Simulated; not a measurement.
## C, response to strain

The reference is C in the diamond structure (space group Fd-3m, No. 227; a = 3.5538 Å). Axes: x, y, z lie along the cube axes.

Strains are applied to the cell and any free atomic positions relax; under biaxial strain the out-of-plane vector relaxes too.

Method: plane-wave PAW DFT at the PBEsol level (unnamed code 420 eV), no SOC.

Notes on the quantities. energy relative to the base: free energy F.

| biaxial strain, plane normal [001], relaxed out of plane (%) | energy relative to the base (meV/atom) |
|---|---|
| 0 | 0.0 |
| 0.5 | 1.0 |
| 1 | 4.0 |
| 1.5 | ? |
| 3 | 34.8 |

Problem. Fit ΔE = Aε² + Bε³ (ε in %) to the rows shown and predict the withheld row.

Solution. Least squares on the printed values gives A = 4.06 and B = -0.065 meV/atom (largest residual 0.0 meV/atom); this predicts 8.9 meV/atom, and the run gives 9.0 meV/atom, in agreement.

No phonon test of stability was made.
